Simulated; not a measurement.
**Convergence test for CsPbI3 (Pnma, 20 atoms in the cell)**

```
CsPbI3
1.0
   10.85494     0.00000     0.00000
    0.00000     4.94020     0.00000
    0.00000     0.00000    18.37740
Cs Pb I
4 4 12
Direct
  0.08128   0.75000   0.67212
  0.91872   0.25000   0.32788
  0.41872   0.25000   0.17212
  0.58128   0.75000   0.82788
  0.16185   0.25000   0.93922
  0.83815   0.75000   0.06078
  0.33815   0.75000   0.43922
  0.66185   0.25000   0.56078
  0.33721   0.75000   0.00204
  0.66279   0.25000   0.99796
  0.16279   0.25000   0.50204
  0.83721   0.75000   0.49796
  0.02927   0.25000   0.11231
  0.97073   0.75000   0.88769
  0.47073   0.75000   0.61231
  0.52927   0.25000   0.38769
  0.29632   0.25000   0.78731
  0.70368   0.75000   0.21269
  0.20368   0.75000   0.28731
  0.79632   0.25000   0.71269
```

Level of theory: PBE, PAW files (plane waves).

The starting cell comes from a database of computed structures (which also holds hypothetical and non-ambient phases and stackings), without a prior relaxation at this level. Its lattice was rescaled by a random factor within 2.5 % of one. Spin-orbit coupling is off. The program's pressure includes its estimate of the finite-basis (Pulay) stress.

Held fixed: kpoints.mp_grid.grid = 2 3 1; hamiltonian.xc = pbe; hamiltonian.pseudopotentials = {kind: paw} (the program's default PAW files); scf.occupations.method = gaussian; scf.occupations.width = 0.05 eV.

ΔF is the free energy per atom less that of the last row (840 eV).

The first pressure column holds the program's estimate of the finite-basis (Pulay) stress, which hides part of the cutoff error; the other is without it.

```json
[
 {"basis.ecutwfc": "170 eV", "ΔF (meV/atom)": "12490.2", "pressure (GPa)": "-0.79", "largest force (eV/Å)": "0.748", "gap on the mesh (eV)": "2.707", "pressure at a fixed set of plane waves (GPa)": "-178.70", "plane waves": "4967", "iterations": "10"},
 {"basis.ecutwfc": "210 eV", "ΔF (meV/atom)": "2509.5", "pressure (GPa)": "-0.16", "largest force (eV/Å)": "0.118", "gap on the mesh (eV)": "2.609", "pressure at a fixed set of plane waves (GPa)": "-47.00", "plane waves": "6789", "iterations": "9"},
 {"basis.ecutwfc": "250 eV", "ΔF (meV/atom)": "463.4", "pressure (GPa)": "-0.58", "largest force (eV/Å)": "0.232", "gap on the mesh (eV)": "2.566", "pressure at a fixed set of plane waves (GPa)": "-11.81", "plane waves": "8873", "iterations": "9"},
 {"basis.ecutwfc": "295 eV", "ΔF (meV/atom)": "50.6", "pressure (GPa)": "-0.50", "largest force (eV/Å)": "0.193", "gap on the mesh (eV)": "2.548", "pressure at a fixed set of plane waves (GPa)": "-2.25", "plane waves": "11305", "iterations": "10"},
 {"basis.ecutwfc": "335 eV", "ΔF (meV/atom)": "4.6", "pressure (GPa)": "-0.49", "largest force (eV/Å)": "0.194", "gap on the mesh (eV)": "2.546", "pressure at a fixed set of plane waves (GPa)": "-0.69", "plane waves": "13721", "iterations": "10"},
 {"basis.ecutwfc": "380 eV", "ΔF (meV/atom)": "0.99", "pressure (GPa)": "-0.49", "largest force (eV/Å)": "0.195", "gap on the mesh (eV)": "2.545", "pressure at a fixed set of plane waves (GPa)": "-0.49", "plane waves": "16527", "iterations": "10"},
 {"basis.ecutwfc": "420 eV", "ΔF (meV/atom)": "0.69", "pressure (GPa)": "-0.49", "largest force (eV/Å)": "0.195", "gap on the mesh (eV)": "2.546", "pressure at a fixed set of plane waves (GPa)": "-0.50", "plane waves": "19285", "iterations": "10"},
 {"basis.ecutwfc": "485 eV", "ΔF (meV/atom)": "0.17", "pressure (GPa)": "-0.49", "largest force (eV/Å)": "0.195", "gap on the mesh (eV)": "2.546", "pressure at a fixed set of plane waves (GPa)": "-0.49", "plane waves": "23927", "iterations": "10"},
 {"basis.ecutwfc": "545 eV", "ΔF (meV/atom)": "0.08", "pressure (GPa)": "-0.49", "largest force (eV/Å)": "0.195", "gap on the mesh (eV)": "2.546", "pressure at a fixed set of plane waves (GPa)": "-0.49", "plane waves": "28511", "iterations": "10"},
 {"basis.ecutwfc": "630 eV", "ΔF (meV/atom)": "0.04", "pressure (GPa)": "-0.49", "largest force (eV/Å)": "0.195", "gap on the mesh (eV)": "2.546", "pressure at a fixed set of plane waves (GPa)": "-0.49", "plane waves": "35323", "iterations": "10"},
 {"basis.ecutwfc": "735 eV", "ΔF (meV/atom)": "0.02", "pressure (GPa)": "-0.49", "largest force (eV/Å)": "0.195", "gap on the mesh (eV)": "2.546", "pressure at a fixed set of plane waves (GPa)": "-0.49", "plane waves": "44507", "iterations": "12"},
 {"basis.ecutwfc": "840 eV", "ΔF (meV/atom)": "0.00", "pressure (GPa)": "-0.49", "largest force (eV/Å)": "0.195", "gap on the mesh (eV)": "2.546", "pressure at a fixed set of plane waves (GPa)": "-0.49", "plane waves": "54507", "iterations": "12"}
]
```

Energy within 0.5 meV/atom of the last row: from basis.ecutwfc = 485 eV on; the one before it is off by 0.69 meV/atom.

Pressure within 0.05 GPa of the last row: from basis.ecutwfc = 295 eV on; the one before it is off by 0.096 GPa. The value it settles on is -0.49 GPa at this level of theory and with the other settings as held.

Gaps are taken between levels on the mesh.

Keys are those of the program.
